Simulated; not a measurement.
**CdTe: finite-temperature simulation (850 K)**

System: CdTe (zinc blende), cell Cd32Te32, begun in the crystal structure [in the run: it stayed crystalline; mean temperature 868 K (target 850 K); density 5.34 g/cm³, volume +10 % from the start crystal's, whose lattice constant of 6.48 Å is near the measured one and shorter than PBE's, so this isn't thermal expansion alone].

These are PBE, large-core Te (plane waves, PAW) values and carry that method's errors.

```
Property                                                            Value
-----------------  ------------------------------------------------------
number of atoms                                                        64
time step                                   4.0 fs; target pressure 0 GPa
sampled time       3.7 ps (NVE); in preparation the cell's shape was held
plane-wave cutoff                                                  420 eV
k-points                                                           Γ only
Fermi-Dirac width                                                0.073 eV
spin                                not polarised; no spin-orbit coupling
```

- mean temperature: 868 ± 4 K
- mean pressure: 0.18 ± 0.02 GPa
- volume per atom: 37.3 Å³
- density: 5.34 g/cm³
- first peak of g(Cd-Cd): 4.70 Å, height 3.8
- first peak of g(Cd-Te): 2.85 Å, height 6.7
- first minimum of g(Cd-Te): near 4.1 Å (where g is nearly nil)
- first peak of g(Te-Te): 4.72 Å, height 4.8
- coordination of Cd (bonds up to Cd-Te 4.10 Å): 4.00 (4-fold 100 %)
- coordination of Te (bonds up to Cd-Te 4.10 Å): 4.00 (4-fold 100 %)
- Te-Cd-Te angle: mean 109°, spread 10°, most frequent near 110°
- Cd-Te-Cd angle: mean 109°, spread 10°, most frequent near 110°
- state: no diffusion is seen within 3.7 ps, and the crystal keeps its order
- mean vibrational (phonon) frequency: 2.7 THz
- list of vibrational (phonon) peaks (above a quarter of the tallest; of peaks within two resolution widths the taller alone): 0.9, 3.5 THz (resolution 0.5 THz)

Preparation at the same level, by Langevin dynamics: warm 0.16 ps from 1700 K to 850 K; settle 1.09 ps at 850 K, volume free; hold 0.24 ps at 850 K. A crystal that survives a few picoseconds in a small periodic cell needn't be the stable phase at this temperature. On the run's last frame a denser k-mesh moved the forces by 0.016 eV/Å rms, the static pressure by -0.19 GPa and the free energy by -29 meV/atom, which is about how far such values are converged. Warnings of the run: datasets by core, stress scf threshold loose, symmetry auto disabled.

The cell is small and the run short, so the averages carry size and sampling errors.
